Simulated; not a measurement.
Si (diamond structure), cut as (110) film, 3 layers, monohydride; geometry relaxed with PBE. The relaxation kept the symmetry of its start, so a lower minimum of less symmetry isn't excluded. The in-plane lattice is held at the bulk value. With PBE the gap on the k-mesh of the run is 1.51 eV. k-points: Γ-centred 5×7×1 mesh; occupations: Fermi-Dirac, 0.020 eV; spin polarisation not allowed. Spin-orbit coupling is left out.

**Question.** What gap does HSE06 give on the same geometry and mesh?

**Answer.** 2.15 eV, wider by 0.64 eV.
